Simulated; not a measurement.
The reference is ScF3 in the ReO3 type structure (space group Pm-3m, No. 221; a = 4.020 Å). Axes: x, y, z lie along the cube axes.

Perturbation: tensor shear ε_yz = −1.49 % (engineering shear γ = -0.0298), atoms relaxed at fixed cell.

Levels (PAW): PBEsol (420 eV, without spin-orbit coupling); r2SCAN (500 eV, scalar-relativistic without spin-orbit coupling); HSE06 (420 eV, without spin-orbit coupling).

At the geometry relaxed with PBEsol, these levels gave the following band gaps, in shuffled order: (a) 8.82 eV, (b) 6.25 eV, (c) 7.01 eV.

### Question
Match each gap to its level.

### Answer
(a) HSE06; (b) PBEsol; (c) r2SCAN.

Single points use the geometry relaxed with PBEsol. HSE06 gaps are upper bounds (no full band path). The cells carry an imposed strain or load. Whether these cells are dynamically stable was not tested. The base started in R32 and relaxed to Pm-3m at this level. The final runs are not spin-polarised.
